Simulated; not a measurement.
The reference is W in the bcc (W type) structure (space group Im-3m, No. 229; a = 3.184 Å; relaxed with 0.1 eV smearing). Axes: x, y, z lie along the cube axes.

Level of theory: PBE (PAW, spin-orbit coupling left out).

It is then changed as follows: biaxial strain −0.42 %, plane normal [111], relaxed out of plane (Cartesian); in-plane vectors clamped, the third vector and the atoms free.

Estimate the effect on the energy relative to the base and in-plane stress.

The energy increases by 0.9 meV/atom; the mean in-plane stress (compression positive) comes out as +2.2 GPa.

Whether these cells are dynamically stable was not tested. All final runs are without spin polarisation.
